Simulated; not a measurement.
By PBEsol, the system below comes out a metal.

A figure of merit of an interconnect metal is its ballistic conductance per area.

Consider the following.

```xyz
8
Lattice="4.6306 0.0000 0.0000 0.0000 5.7477 0.0000 0.0000 -2.8739 4.9777" Properties=species:S:1:pos:R:3 pbc="T T T"
Ti     3.4729     1.4073     4.1310
Ti     1.1576     1.4665     0.8467
Ti     1.1576     4.2812     0.8467
Ti     3.4729    -1.4073     4.1310
Ti     3.4729     0.0000     1.6934
Ti     1.1576     2.8738     3.2843
Al     3.4729     2.8739     1.6592
Al     1.1576     0.0000     3.3184
```

The cell is taken as given; by PBEsol it stands under a pressure of -3.0 GPa.

The current flows along the normal of the first two printed cell vectors, the (100) plane of the conventional cell. No spin-orbit coupling; the value is a mean over 0.1 eV about the Fermi level.

### Question
Estimate the ballistic conductance per area that PBEsol run with an electronic-structure code returns for this system.

### Answer
0.17 × 10¹⁵ S/m² for both spins.
